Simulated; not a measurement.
Start of a relaxation of (Zn,Sn)N alloy cell SnZnN2 (wurtzite start), prepared with a machine-learned potential:

```xyz
16
Lattice="6.8248 -0.0009 0.0000 -0.0008 5.9081 -0.0002 0.0000 -0.0002 5.5212" Properties=species:S:1:pos:R:3 pbc="T T T"
Zn    -0.0544     2.0022     0.0613
Sn     3.4567     1.9479     0.0309
Sn     1.6648     4.8877     0.0317
Sn     5.1568     4.9507     0.0574
Sn     1.6532     1.0128     2.6968
Zn     5.1876     0.9534     2.7193
Zn     3.4765     3.9718     2.6960
Zn    -0.0722     3.8939     2.7210
N     -0.0203     1.9815     2.0560
N      3.4160     1.9765     2.1032
N      1.7177     4.9065     2.1047
N      5.1159     4.9326     2.1047
N      1.7065     0.9837     4.8504
N      5.1302     0.9915     4.8147
N      3.4112     3.9412     4.8276
N     -0.0034     3.9244     4.8155
```

Method: PBE (plane waves to 420 eV, PAW). No spin–orbit coupling. Its k-point mesh 3×4×4, Fermi–Dirac width 0.01 eV.

Held fixed: nothing of the cell; free forces relaxed under 0.03 eV/Å.

### Question
What does it relax into, and how much energy is released?

### Answer
The energy falls by 0.021 eV, and the end has space group P1.

```xyz
16
Lattice="6.8343 -0.0074 -0.0028 -0.0064 5.9026 0.0018 -0.0022 0.0017 5.5426" Properties=species:S:1:pos:R:3 pbc="T T T"
Zn    -0.0405     1.9938     0.0562
Sn     3.4762     1.9402     0.0283
Sn     1.6720     4.8692     0.0316
Sn     5.1731     4.9395     0.0688
Sn     1.6383     1.0199     2.7110
Zn     5.1629     0.9653     2.7392
Zn     3.4608     3.9662     2.7129
Zn    -0.0757     3.8965     2.7387
N     -0.0406     1.9878     2.0743
N      3.4113     1.9777     2.1105
N      1.7003     4.9083     2.1140
N      5.1193     4.9189     2.1199
N      1.7195     0.9755     4.8518
N      5.1490     0.9842     4.8234
N      3.4235     3.9223     4.8360
N     -0.0102     3.9233     4.8239
```
